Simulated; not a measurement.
Results of r²SCAN+rVV10 (PAW) for BaAl4 (I4/mmm, No. 139).

Settings: plane-wave cutoff 560 eV, 18×18×18 k mesh, Fermi–Dirac smearing 0.05 eV, scalar-relativistic PAW data made under PBE.

Energies at three volumes about the minimum:

```json
[
 {"V (Å³/atom)": "22.955", "E − E_lowest (meV/atom)": "1.70"},
 {"V (Å³/atom)": "23.424", "E − E_lowest (meV/atom)": "0.00"},
 {"V (Å³/atom)": "23.892", "E − E_lowest (meV/atom)": "1.56"}
]
```

Task: Fit a parabola by hand: where is the minimum, and what is the bulk modulus?

Result: Slopes: (0.00 − 1.70)/(23.424 − 22.955) = -3.625 and (1.56 − 0.00)/(23.892 − 23.424) = 3.333 meV/Å³. Curvature E″ = 2 × (3.333 − (-3.625))/(23.892 − 22.955) = 14.852 meV/Å⁶. From the middle of the first interval, the slope vanishes at V0 = 23.1895 − (-3.625)/14.852 = 23.434 Å³/atom. B = V0 E″ = 23.434 × 14.852 meV/Å³ × 0.1602 GPa per meV/Å³ = 55.8 GPa. The full Birch–Murnaghan fit to all volumes gives V0 = 23.426 Å³/atom and B0 = 55.7 GPa.

Shape and atoms are relaxed at each volume.

Note: the bulk modulus comes from volumes at which shape and atoms were relaxed.
